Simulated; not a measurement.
PbS: thickness series

The parent structure is PbS (space group Cmcm, No. 63; a = 4.129 Å, b = 11.736 Å, c = 4.260 Å; a cell from a computed database, its experimental status unchecked; a layered crystal).

Free-standing slabs (4 atom(s) a layer) normal to the stacking axis with 15 Å of vacuum; in-plane cell relaxed.

All numbers come from r2SCAN+rVV10 (PAW, without spin-orbit coupling), earlier PAW set.

```csv
number of layers,band gap (eV)
1,2.12
2,?
3,1.65
4,1.57
```

Q: Fit E_g(N) = E_bulk + A N^(−s) with E_bulk = 1.34 eV, fitted as a line in log–log form to the rows shown and predict the withheld row.

A: Least squares on the printed values gives A = 0.78 eV, s = 0.87 (largest residual 0.01 eV); this predicts 1.77 eV, and the run gives 1.80 eV, 0.03 higher.

Spin-orbit coupling, missing from the scalar runs, can matter with Pb. No phonon test of stability was made. This is not the structure that PbS has at room temperature and ambient pressure.
